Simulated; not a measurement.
Start from EuO in the rock salt structure (space group Fm-3m, No. 225; a = 5.047 Å; ferromagnetic).

Level of theory: r2SCAN (PAW, no spin-orbit coupling).

For the base:

- Magnetic state = ferromagnetic
- Lattice parameter a = 5.047 Å

The change: a hydrostatic pressure of 0.7 GPa.

Task: Estimate the effect on the magnetic state.

Result: The magnetic state stays ferromagnetic.

Task: What does the calculation give for the lattice parameter a after the change?

Result: The lattice parameter a shrinks by 0.011 Å (5.047 Å → 5.036 Å).

The magnetic state is the one reached from the starting moments; the real material's order can differ, and small cells can't hold many antiferromagnetic ones. The state of the 4f shell was not checked for lower solutions. Load acts through the strain it causes; cell and atoms are relaxed under it. Stability against distortions was not tested. No Hubbard U is applied, and correlation can decide whether such a compound is a metal.
